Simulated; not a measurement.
We look at the formation energy of V_Ru in Ru (hcp, P6₃/mmc). Reaction: 53 Ru (hcp) → cell A.

Cell A: a supercell of 54 sites of Ru (hcp, P6₃/mmc) with one empty Ru site amid 12 Ru; spin state with PBE: run without spin, k-point mesh 5×5×3.
```xyz
53
Lattice="8.1654 0.0000 0.0000 -4.0827 7.0714 0.0000 0.0000 0.0000 12.8816" Properties=species:S:1:pos:R:3 pbc="T T T"
Ru    -0.0050    -0.0029     0.0081
Ru    -0.0025     1.5729     2.1431
Ru     0.0073     0.0138     4.2939
Ru    -0.0025     1.5729     6.4447
Ru    -0.0050    -0.0029     8.5796
Ru     0.0021     1.5702    10.7347
Ru    -1.3609     2.3571     0.0037
Ru    -1.3609     3.9256     2.1431
Ru    -1.3609     2.3571     4.2939
Ru    -1.3609     3.9256     6.4447
Ru    -1.3609     2.3571     8.5841
Ru    -1.3609     3.9310    10.7347
Ru    -2.7268     4.7114     0.0081
Ru    -2.7265     6.2830     2.1511
Ru    -2.7062     4.7138     4.2939
Ru    -2.7265     6.2830     6.4367
Ru    -2.7268     4.7114     8.5796
Ru    -2.7232     6.2849    10.7347
Ru     2.7218     0.0000     0.0089
Ru     2.7218     1.5769     2.1511
Ru     2.7218     0.0000     4.2939
Ru     2.7218     1.5769     6.4367
Ru     2.7218     0.0000     8.5788
Ru     2.7218     1.5731    10.7347
Ru     1.3609     2.3629     0.0081
Ru     1.3857     3.9429     2.1590
Ru     1.3526     2.3439     4.2939
Ru     1.3857     3.9429     6.4288
Ru     1.3609     2.3629     8.5796
Ru     1.3610     3.9286    10.7347
Ru     0.0050     4.7114     0.0081
Ru     0.0047     6.2830     2.1511
Ru    -0.0156     4.7138     4.2939
Ru     0.0047     6.2830     6.4367
Ru     0.0050     4.7114     8.5796
Ru     0.0014     6.2849    10.7347
Ru     5.4486    -0.0029     0.0081
Ru     5.4461     1.5729     2.1431
Ru     5.4362     0.0138     4.2939
Ru     5.4461     1.5729     6.4447
Ru     5.4486    -0.0029     8.5796
Ru     5.4415     1.5702    10.7347
Ru     4.0827     2.3629     0.0081
Ru     4.0579     3.9429     2.1590
Ru     4.0909     2.3439     4.2939
Ru     4.0579     3.9429     6.4288
Ru     4.0827     2.3629     8.5796
Ru     4.0826     3.9286    10.7347
Ru     2.7218     4.7143     0.0036
Ru     2.7218     6.2571     2.1590
Ru     2.7218     6.2571     6.4288
Ru     2.7218     4.7143     8.5841
Ru     2.7218     6.2856    10.7347
```

Reference: Ru (hcp, P6₃/mmc), 54 atoms in the cell, the relaxed perfect crystal repeated, atoms not moved again; spin state with PBE: run without spin, k-point mesh 5×5×3 on the run's own vectors.

All numbers come from an electronic-structure code, plane waves with PAW, its PAW set soft_1, cutoff 420 eV. The structures are at rest with PBE, within the held lattices. Neutral cells; Fermi-Dirac smearing of at most 0.10 eV in the solids, energies taken to zero width. Larger cells are relaxed from a start prepared with the learned potential CHGNet, on a coarser mesh till forces fall under 0.03 eV/Å, which some starts already meet. A dispersion term (D3(BJ), or D4 for r2SCAN) was computed beside these levels and is taken off wherever the name lacks it. Space groups of crystals are read within 0.01 Å. Static lattices, no vibrational contributions. The structures are the rest points that the relaxations reached, not proven lowest. No correction for cell size. Mesh and cell size may move defect energies by 0.1 eV or more. Cell A has symmetry P-6m2 within 0.02 Å and got no random move, so less symmetric positions, which may lie lower, weren't tried.

**Question.** What value does PBE give?

**Answer.** 2.77 eV, for 53 Ru (hcp) → cell A.
